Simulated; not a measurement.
```xyz
48
Lattice="5.1950 5.1108 4.8864 -5.2799 5.3043 -4.9899 -5.8642 5.1995 5.4921" Properties=species:S:1:pos:R:3 pbc="T T T"
Zr    -5.4060     6.3328     1.1067
Zr     0.0086     1.0948     0.8471
Zr     0.0440     6.3611     1.0992
Zr    -0.1980     6.3849     6.1715
Zr    -0.6379     8.9659     3.6294
Zr    -6.0678    14.1998     3.9284
La    -5.7990     9.0450     3.9270
Zr    -5.6305     8.9118    -1.1793
Zr    -3.2213     6.6292     3.9062
La    -2.8236     6.5584    -1.4766
Zr     2.3116     6.6705     3.6871
Zr    -3.2898    11.8879     3.9112
Zr    -2.7768     9.2976     1.0416
Zr    -2.9847     9.3672     6.3397
Nb    -8.1612     9.2938     1.3581
Nb    -2.5079     3.9847     1.2410
O     -3.5359     5.2346     2.1439
O     -3.5587     5.2031    -3.3467
O      1.8875     5.4438     2.0878
O     -3.8481    10.5232     2.3441
O     -2.0425    10.3324     4.6989
O      3.5052     5.0790     4.5184
O     -1.5638     5.1143    -0.0464
O     -2.0744     4.9850     4.7915
O     -4.9188     5.4458     4.6738
O     -4.5309     5.1851    -0.3647
O      0.8040     5.2400     4.7339
O     -4.6163    10.6975     5.1446
O     -1.0532    10.2112     2.0159
O     -1.1662    10.1469     7.1863
O     -6.7339    10.5117     2.3058
O     -0.8187     4.9202     2.2672
O     -2.2476     7.9514     2.5904
O     -7.7182    13.4477     2.8595
O     -7.8262     8.0923     2.8411
O     -7.4273     8.0901    -2.2480
O     -4.1169     7.8506     5.3560
O     -4.0645     7.9535     0.0808
O      1.4216     7.7969     5.3111
O     -4.2129    13.2902     5.2543
O     -1.4434     7.6510     5.0916
O     -1.0574     7.8285     0.0062
O     -1.2475     2.4935    -0.0049
O     -6.7425     7.7630     0.2579
O     -4.8032     7.4029     2.7036
O      0.4920     2.3359     2.4536
O      0.5475     7.5649     2.7193
O      0.2743     7.4843     7.8519
```

These are PBE (plane waves to 420 eV, PAW) values and carry that method's errors. Scalar-relativistic, without spin–orbit coupling; the runs are not spin-polarised; PBE gaps are too small against experiment. Its k-point mesh 3×3×3, Fermi–Dirac width 0.01 eV.

Problem. Give the composition and order of this alloy cell, and its volume, bond lengths and gap.

Solution. A 48-atom cell of (Zr,La,Nb)OO started in the polar orthorhombic (Pca2_1) structure, site fractions Zr 0.750, La 0.125, Nb 0.125, short-range order -0.08 among the nearest mixed sites of the first mixed sublattice (0 is random, a negative value favours unlike neighbours), space group P1 at the end.
- volume per atom: 12.54 Å³
- O–Zr bonds (within 1.22 times the sum of covalent radii): 2.209 Å on average, from 2.004 to 2.904 (84)
- La–O bonds (within 1.22 times the sum of covalent radii): 2.494 Å on average, from 2.265 to 2.915 (16)
- Nb–O bonds (within 1.22 times the sum of covalent radii): 2.039 Å on average, from 1.853 to 2.359 (12)
- check of the structure type: not passed: over a tenth of the atoms count other neighbours than the ideal type within 1.2 times their shortest bond (scaled by covalent radii), so no mixing enthalpy is given
- PBE gap over the mesh and listed points off it: 3.14 eV
